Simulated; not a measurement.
Cell of (GaP)5/(GaAs)1 wurtzite (10-10) superlattice on GaAs (GaP and GaAs held in this type, which need not be the stable form), with its geometry taken from a PBE run:

```
CELL_PARAMETERS angstrom
      4.05029     0.00000     0.00000
      0.00000     6.67414     0.00000
      0.00000     0.00000    19.98260
ATOMIC_POSITIONS crystal
  Ga 0.00000 0.00580 0.99994
  P  0.00000 0.37441 0.00111
  Ga 0.50000 0.50372 0.05399
  P  0.50000 0.87498 0.05219
  Ga 0.50000 0.00311 0.16408
  P  0.50000 0.37497 0.16595
  Ga 0.00000 0.50328 0.21908
  P  0.00000 0.87494 0.21712
  Ga 0.00000 0.00327 0.32901
  P  0.00000 0.37501 0.33102
  Ga 0.50000 0.50327 0.38408
  P  0.50000 0.87501 0.38207
  Ga 0.50000 0.00328 0.49401
  P  0.50000 0.37494 0.49597
  Ga 0.00000 0.50311 0.54901
  P  0.00000 0.87497 0.54714
  Ga 0.00000 0.00372 0.65910
  P  0.00000 0.37498 0.66090
  Ga 0.50000 0.50580 0.71315
  P  0.50000 0.87441 0.71197
  Ga 0.50000 0.99277 0.82486
  As 0.50000 0.36973 0.82901
  Ga 0.00000 0.49277 0.88823
  As 0.00000 0.86973 0.88408
```

Method: r2SCAN (plane waves to 500 eV, PAW). Spin–orbit coupling is left out. Its k-point mesh 8×5×2, Fermi–Dirac width 0.01 eV.

### Question
Give the plane-averaged electrostatic potential energy of an electron along the normal (the smooth PAW potential), about its mean over the cell.

### Answer
```
z (Å) | V (eV)
    0.000 | #### -2.93
    0.400 |  -3.99
    0.666 |  -4.01
    1.066 | #### -2.97
    1.332 | ######### -1.40
    1.732 | ###################### 2.55
    1.998 | ############################# 4.50
    2.398 | ############################ 4.33
    2.664 | ##################### 2.19
    3.064 | ######## -1.66
    3.330 | ### -3.05
    3.730 |  -3.98
    3.997 | # -3.87
    4.396 | #### -2.79
    4.663 | ########## -1.10
    5.062 | ####################### 2.88
    5.329 | ############################# 4.63
    5.728 | ########################### 4.14
    5.995 | #################### 1.85
    6.394 | ####### -1.90
    6.794 | ## -3.52
    7.061 |  -4.02
    7.460 | ## -3.51
    7.727 | ##### -2.64
    8.126 | ############### 0.50
    8.393 | ######################## 3.19
    8.792 | ############################## 4.88
    9.059 | ########################### 3.92
    9.458 | ############## 0.10
    9.725 | ###### -2.12
   10.125 | # -3.60
   10.391 |  -4.03
   10.791 | ## -3.42
   11.057 | ##### -2.47
   11.457 | ################ 0.85
   11.723 | ######################### 3.47
   12.123 | ############################## 4.85
   12.389 | ########################## 3.68
   12.789 | ############# -0.25
   13.055 | ###### -2.36
   13.455 | # -3.76
   13.855 |  -3.98
   14.121 | ## -3.35
   14.521 | ######### -1.31
   14.787 | ################## 1.30
   15.187 | ############################# 4.63
   15.453 | ############################## 4.93
   15.853 | ###################### 2.54
   16.119 | ################# 1.19
   16.519 | ############### 0.57
   16.785 | ############ -0.47
   17.185 | ####### -1.83
   17.451 | ############ -0.45
   17.851 | ################ 0.78
   18.118 | ################## 1.21
   18.517 | ########################## 3.59
   18.784 | ############################## 4.94
   19.183 | ########################## 3.81
   19.450 | ################## 1.25
   19.849 | ###### -2.28
```
